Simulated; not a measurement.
Consider a (001) superlattice of 6 double layers of AlAs and 6 of MgSe (both in the zinc blende type), in-plane lattice that of AlAs; at each interface one plane holds the two anions half and half, in a 2x1 pattern; the cell holds Se12As12Al12Mg12 (MgSe held in this type, which need not be the stable form).

Calculation: PBE (plane waves to 420 eV, PAW). Scalar-relativistic, without spin–orbit coupling; PBE gaps are too small against experiment. Its k-point mesh 3×6×1, Fermi–Dirac width 0.01 eV.

Task: Predict its period and gap.

Result: period: 36.22 Å
in-plane lattice vector: 8.102 Å
PBE gap of the superlattice over the mesh and listed points off it: 0.91 eV
